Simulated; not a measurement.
A periodic model of amorphous Ge19Se36O2:

```
CELL_PARAMETERS angstrom
     11.91359    -0.21706    -0.41059
     -0.21706    11.41289     0.82831
     -0.41059     0.82831    11.54984
ATOMIC_POSITIONS crystal
  Ge 0.86252 0.60649 0.62756
  Ge 0.44630 0.64000 0.16575
  Ge 0.88547 0.71988 0.84324
  Ge 0.12100 0.62666 0.71621
  Ge 0.77433 0.48524 0.28068
  Ge 0.36955 0.83218 0.71335
  Ge 0.08197 0.99936 0.45258
  Ge 0.44563 0.34820 0.37290
  Ge 0.26036 0.32898 0.82941
  Ge 0.08515 0.37390 0.22115
  Ge 0.21686 0.42141 0.53051
  Ge 0.55104 0.09630 0.62406
  Ge 0.55827 0.61357 0.92522
  Ge 0.86713 0.01765 0.88856
  Ge 0.07097 0.69511 0.36213
  Ge 0.88846 0.04892 0.22901
  Ge 0.61267 0.04087 0.34113
  Ge 0.13316 0.90420 0.12795
  Ge 0.76926 0.31167 0.51314
  Se 0.99804 0.47942 0.36770
  Se 0.87401 0.81379 0.64461
  Se 0.71876 0.05763 0.52669
  Se 0.97294 0.26879 0.73525
  Se 0.79220 0.53306 0.81761
  Se 0.44757 0.14923 0.30298
  Se 0.26443 0.23335 0.66136
  Se 0.70221 0.09617 0.16052
  Se 0.29766 0.52973 0.74270
  Se 0.78063 0.82896 0.95756
  Se 0.07378 0.32913 0.90016
  Se 0.30261 0.97563 0.83093
  Se 0.35899 0.64117 0.97578
  Se 0.56492 0.83282 0.37575
  Se 0.04376 0.71516 0.14873
  Se 0.07997 0.68045 0.90104
  Se 0.90875 0.87954 0.37354
  Se 0.53723 0.72702 0.72203
  Se 0.00049 0.06413 0.73713
  Se 0.21724 0.95276 0.30557
  Se 0.73376 0.17571 0.85783
  Se 0.30982 0.63929 0.31068
  Se 0.97554 0.19237 0.33966
  Se 0.40562 0.29217 0.98108
  Se 0.30992 0.94530 0.03593
  Se 0.00228 0.06958 0.05610
  Se 0.24103 0.28426 0.36616
  Se 0.41936 0.53686 0.46752
  Se 0.55151 0.30941 0.57209
  Se 0.20652 0.77698 0.58258
  Se 0.56417 0.06151 0.83459
  Se 0.72875 0.56641 0.48071
  Se 0.53179 0.44945 0.20144
  Se 0.39279 0.99207 0.54954
  Se 0.60196 0.77965 0.19223
  Se 0.53674 0.40374 0.86384
  O  0.74709 0.33435 0.35441
  O  0.00743 0.55835 0.63251
```

Methods: PBE-D3(BJ), scalar-relativistic without spin-orbit coupling; r2SCAN, scalar-relativistic without spin-orbit coupling. Neutral PBE cell, which sets geometry, pressure and energy: sampling: a 2×2×2 Γ-centred mesh; Fermi-Dirac width 0.05 eV; no spin polarisation.

Preparation: random packing, a CHGNet melt and quench, and a DFT relaxation. O atoms were pushed apart during the dynamics, to hinder bonds among them. The hot cell started wider than the set density and was brought back towards it in steps. It is the lowest in DFT energy of 3 quenches. It is a model cell: composition and starting density were chosen by hand, and all elements were melted together. The geometry includes D3(BJ) dispersion. The simulated quench is rapid and tends to freeze in more defects than a deposited or slowly cooled glass has. One small periodic cell is one sample of the glass; other quenches scatter about these values. Volume and shape were free in the relaxation.

Problem. Give the pressure and the spacing of the highest filled and lowest empty levels.

Solution. 
Pressure on a 2×2×2 Γ-centred mesh: 0.00 GPa
Largest force and stress component on that mesh (the relaxation ran on one k-point at (1/4, 1/4, 1/4)): 0.06 eV/Å and 0.0 GPa
Level gap on a 2×2×2 Γ-centred mesh (PBE): 0.74 eV
Level gap at the zone centre (PBE): 0.78 eV
Level gap at the zone centre (r2SCAN): 0.96 eV
Distance between the nearest levels spread over more than a fifth of the atoms or a third of the atoms of their main element (six at least) (PBE, zone centre): 0.82 eV

Problem. At PBE and the zone centre, how localised are the states just below and above the Fermi level (participation number: the atoms over which a state spreads)?

Solution. The highest filled state is spread over 7.7 atoms' worth, largest on Se33, with weights by element (charge in smoothed Voronoi cells) Se 0.86, Ge 0.12, O 0.01. The lowest empty state is spread over 34.9 atoms' worth, largest on Ge8, with weights by element (charge in smoothed Voronoi cells) Se 0.69, Ge 0.30, O 0.01.

At PBE the levels at the filled edge of the gap are localised (band-tail or defect states).

Bonds are counted up to Ge-Ge 2.81 Å, Ge-Se 2.81 Å, Ge-O 2.23 Å, Se-Se 2.81 Å, Se-O 2.23 Å, O-O 1.58 Å. Two cations that share two anions don't count as bonded, nor two that share one unless they lie closer than Ge-Ge 2.57 Å, Ge-Se 2.57 Å, Se-Se 2.57 Å.

Added carriers, by the program with PBE-D3(BJ), scalar-relativistic without spin-orbit coupling on one k-point at (1/4, 1/4, 1/4). Charged cells keep the cell fixed and stand in a uniform background, with no image correction, at a width of 0.01 eV; where the count is odd the moment is locked at 1 μB, unless the neutral cell bore moments. Each starts from the undistorted neutral geometry alone. PBE's self-interaction favours spread-out carriers, so it can miss traps that a hybrid finds.

Problem. What happens at PBE when the cell takes an extra electron and the atoms relax?

Solution. Relaxation lowers the charged cell by 0.10 eV. The largest moves are Se48 0.15 Å, Se27 0.13 Å, Se41 0.11 Å, Ge16 0.11 Å. The level that holds the added charge spreads over 22.4 atoms' worth, most on Ge8 (weight 0.10): a carrier spread over the cell. No bond crosses its cut-off with a change of over 0.15 Å. Made neutral again at that geometry, the cell lies +0.13 eV from the neutral start.

Problem. What happens at PBE when the cell takes a hole and the atoms relax?

Solution. Relaxation lowers the charged cell by 0.11 eV. The largest moves are Se54 0.53 Å, Se41 0.30 Å, Se55 0.17 Å, Se26 0.17 Å. The level that was emptied spreads over 13.6 atoms' worth, most on Ge13 (weight 0.14): a carrier spread over the cell. No bond crosses its cut-off with a change of over 0.15 Å. Made neutral again at that geometry, the cell lies +0.11 eV from the neutral start.
